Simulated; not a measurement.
# InPd: response to strain

Consider InPd in the CsCl type structure (space group Pm-3m, No. 221; a = 3.306 Å; relaxed with 0.1 eV smearing). Axes: x, y, z lie along the cube axes.

Strains are applied to the cell and any free atomic positions relax; under biaxial strain the out-of-plane vector relaxes too.

Computed with PBE (PAW, no spin-orbit coupling).

Notes on the quantities. energy relative to the base: free energy F.

| biaxial strain, plane normal [001], relaxed out of plane (%) | energy relative to the base (meV/atom) |
|---|---|
| 0 | 0.0 |
| 0.5 | 0.2 |
| 1 | ? |
| 1.5 | 1.7 |
| 2 | 3.2 |
| 2.5 | 5.2 |
| 3 | 7.6 |

### Question
Fit ΔE = Aε² + Bε³ (ε in %) to the rows shown and predict the withheld row.

### Answer
Least squares on the printed values gives A = 0.707 and B = 0.047 meV/atom (largest residual 0.1 meV/atom); this predicts 0.8 meV/atom, and the run gives 0.7 meV/atom, in agreement.

Whether these cells are dynamically stable was not tested. All final runs are without spin polarisation.
